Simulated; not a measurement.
# Ti: pressure series

The reference is Ti in the hcp (Mg type) structure (space group P6_3/mmc, No. 194; a = 2.9009 Å, c = 4.5906 Å).

Cell and atoms are relaxed at each pressure.

Levels (PAW): PBEsol (420 eV, scalar-relativistic without spin-orbit coupling); r2SCAN (500 eV, scalar-relativistic without spin-orbit coupling); PBEsol+SOC (420 eV, spin-orbit coupling included).

Pressures by level, all at the geometries relaxed with PBEsol:

| case | PBEsol | r2SCAN | PBEsol+SOC |
|---|---|---|---|
| base | 0.0 GPa | 4.2 GPa | 0.0 GPa |
| P = −1 GPa | -1.0 GPa | ___ | -1.0 GPa |
| P = 0.9 GPa | 0.9 GPa | 5.2 GPa | 0.9 GPa |
| P = 2.1 GPa | 2.1 GPa | 6.5 GPa | 2.1 GPa |
| P = 4.5 GPa | 4.5 GPa | 9.2 GPa | 4.5 GPa |
| P = 9 GPa | 9.0 GPa | ___ | 9.0 GPa |
| P = 15 GPa | 15.0 GPa | 20.6 GPa | 15.0 GPa |
| P = 22.5 GPa | 22.5 GPa | 28.8 GPa | 22.5 GPa |

**Question.** Some entries are withheld; estimate them.

**Answer.** 
- P = −1 GPa, r2SCAN: 3.1 GPa
- P = 9 GPa, r2SCAN: 14.1 GPa

Higher levels are single points at the geometry relaxed with the first level. Differences between runs with and without spin-orbit coupling are approximate. Relaxations keep the symmetry of their start, so a distortion to a lower symmetry or another phase is not found. So far from ambient conditions the real material may have changed phase. Run without spin polarisation: Ti.
